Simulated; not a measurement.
The parent structure is BeS in the zinc blende structure (space group F-43m, No. 216; a = 4.838 Å). Axes: x, y, z lie along the cube axes.

Computed with an electronic-structure code, PBEsol, PAW, cutoff 420 eV, no spin-orbit coupling.

Base values:

- Electron mass: 0.80 mₑ along k, 0.28 mₑ across (at X)

It is then changed as follows: biaxial strain +2.50 %, plane normal [001], relaxed out of plane (Cartesian); in-plane vectors clamped, the third vector and the atoms free.

**Question.** Predict the new electron mass.

**Answer.** The electron mass changes from 0.80 mₑ along k, 0.28 mₑ across (at X) to 0.75 mₑ along k, 0.30 mₑ across (at X).

**Question.** What happens to the out-of-plane strain?

**Answer.** The out-of-plane strain comes out as -2.10 %.

The levels and masses belong to the bands next to the band gap. Masses are band curvatures over ±0.01 Å⁻¹ around the edge. Along k means along the line from Γ to the band edge. Whether these cells are dynamically stable was not tested.
